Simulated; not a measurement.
Symmetric slabs, relaxed from ideal cuts in 1x1 cells, of elemental solids: surface energy (J/m²) by functional, in the program (plane waves, PAW). All structures are PBE's; the other columns are single points with references at the same level. No spin-orbit coupling, Hubbard U or dispersion.

```
system                                                             PBE         LDA  PBEsol        RPBE      r2SCAN
----------------------------------------------------------------  ----  ----------  ------  ----------  ----------
hcp Lu (21-32), ideal cut with outer spacing 0.71 Å               1.22        1.39    1.34        1.12        1.34
beta tin (211), ideal cut with outer spacing 0.51 Å               0.39  (withheld)    0.53        0.29        0.47
hcp Os (21-32), ideal cut with outer spacing 0.28 Å               3.88        4.50    4.36        3.64        4.17
fcc Pd (210), ideal cut with outer spacing 0.88 Å                 1.65        2.27    2.05        1.37  (withheld)
hcp Os (21-30), ideal cut with outer spacing 0.30 Å               4.00        4.58    4.45        3.77        4.28
fcc Rh (210), ideal cut with outer spacing 0.86 Å                 2.55        3.22    3.01        2.27        2.79
hcp Ti (21-32), ideal cut with outer spacing 0.59 Å               2.04        2.30    2.23        1.90  (withheld)
hcp Y (11-22), ideal cut with outer spacing 1.54 Å                1.08        1.20    1.17        1.01        1.16
hcp Y (20-21), ideal cut with outer spacing 0.25 Å                0.99        1.10    1.08  (withheld)  (withheld)
hcp Y (21-30), ideal cut with outer spacing 0.40 Å                1.03        1.18    1.13        0.94        1.08
fcc La (211), ideal cut with outer spacing 1.08 Å                 0.79        0.94    0.90        0.70        0.82
bcc Fe, ferromagnetic (210), ideal cut with outer spacing 0.63 Å  2.63        3.41    3.09        2.29           –
```

### Question
Complete the blanks.

### Answer

- beta tin (211), ideal cut with outer spacing 0.51 Å, LDA: 0.59
- fcc Pd (210), ideal cut with outer spacing 0.88 Å, r2SCAN: 1.86
- hcp Ti (21-32), ideal cut with outer spacing 0.59 Å, r2SCAN: 2.22
- hcp Y (20-21), ideal cut with outer spacing 0.25 Å, RPBE: 0.92
- hcp Y (20-21), ideal cut with outer spacing 0.25 Å, r2SCAN: 1.06

The rows are a random draw from the class, without slabs that broke up, higher cuts of a face and adsorbates that left their site. Mean shift from PBE over these rows: LDA 0.37 J/m² (from 0.11 to 0.78, 12 rows); PBEsol 0.26 J/m² (from 0.08 to 0.48, 12 rows); RPBE -0.17 J/m² (from -0.34 to -0.07, 12 rows); r2SCAN 0.15 J/m² (from 0.03 to 0.29, 11 rows).

The program is a first-principles code.
